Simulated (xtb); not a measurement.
xtb 6.7.1, GFN2-xTB: Hf(NMe2)2(OSiH3)2 (C[N](C)[Hf]([O][SiH3])([O][SiH3])[N](C)C), 29 atoms. The geometry is a generated start, not checked to be a minimum at this level.

method: GFN2-xTB
--acc: 1 (default)
--etemp (K): 300 (default)
detailed input (--input): none: ANC optimiser, Lindh (1995) Hessian, microcycle=20, maxdispl=1.0, hlow=0.01 (default)
basis functions: 80
valence electrons: 68

```xyz
29

Hf     0.2317     0.2280    -0.1701
N      0.7010     1.9658    -1.0262
C     -0.4238     2.8711    -0.8174
C      0.7950     1.6174    -2.4442
H     -0.2850     3.7977    -1.3935
H     -1.3890     2.4205    -1.1369
H     -0.4707     3.1336     0.2445
H     -0.1520     1.1830    -2.8298
H      1.0201     2.5111    -3.0458
H      1.6119     0.8971    -2.5800
N     -0.2092     0.5896     1.7386
C      0.3924    -0.4513     2.5637
C     -1.6525     0.5909     1.9463
H      0.1889    -0.2613     3.6290
H     -0.0060    -1.4603     2.3283
H      1.4784    -0.4487     2.4217
H     -2.1100    -0.3969     1.7447
H     -1.8878     0.8556     2.9889
H     -2.1188     1.3367     1.2943
O      1.7140    -0.9543    -0.4854
Si     2.4762    -2.2718    -0.0190
H      3.5316    -1.9115     0.9444
H      3.0696    -2.9125    -1.1973
H      1.5505    -3.2178     0.6432
O     -1.3675    -0.3900    -1.0343
Si    -1.6024    -1.9671    -1.0821
H     -1.1443    -2.5890     0.1950
H     -0.8963    -2.5843    -2.2145
H     -3.0458    -2.1811    -1.2062
```

Charge 0 and multiplicity 1 are set for this test and not shown to be the ground state.

The structure is relaxed from this start with --opt LEVEL for the levels crude, sloppy, loose, lax, normal, tight, vtight, extreme, once each. Up to the end of the extreme run atoms move by at most 2.0 Å along an axis.

**Question.** What is the loosest level that ends within 5 meV of the extreme run, and how many cycles does it take?

**Answer.** tight: 131 cycles against 144, ending 0.088 meV above.

| level | cycles | energy above the extreme run (meV) | gradient norm (eV/Å) |
|---|---|---|---|
| crude | 1 | 39 | 0.066 |
| sloppy | 1 | 39 | 0.066 |
| loose | 1 | 39 | 0.066 |
| lax | 1 | 39 | 0.066 |
| normal | 10 | 36 | 0.019 |
| tight | 131 | 0.088 | 0.0071 |
| vtight | 143 | under 0.01 | 0.0031 |
| extreme | 144 | — | 0.0016 |
